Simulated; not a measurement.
# V_Mo+V_Mo in bcc Mo

Method: PBE, PAW (plane waves to 420 eV). Cell and caveats: 54-site cell; 4×4×4 shifted k-points; start: the Mo site; Mo 2.74 Å away; not converged in cell size; the relaxation kept the symmetry of the starting site; relaxed from one start, so a lower configuration may exist.

Neighbours after relaxation, in Å: of the emptied site: Mo 2.70, Mo 2.70, Mo 2.70, Mo 2.72, Mo 2.72, Mo 2.72, Mo 2.75; of the emptied site: Mo 2.70, Mo 2.70, Mo 2.70, Mo 2.72, Mo 2.72, Mo 2.72, Mo 2.75.

Formation energies E_f are those of the neutral cell. Chemical conditions: host crystal and elements as references (Δμ(Mo) = 0.00 eV; only phases computed here count, gases as isolated molecules at 0 K). Reference phases: Mo: bcc Mo.

| charge | moment (μB) | point group | largest move off a lattice site (Å) | E_f, host crystal and elements as references (eV) |
|---|---|---|---|---|
| 0 | not spin-polarised | D3d | 0.04 | 5.73 |

Point groups are those of the whole cell at tolerances of 0.03 and 0.1 Å ("near" where only the looser one holds); none is given for unsettled states.

All states together cost very roughly 23 core-minutes.
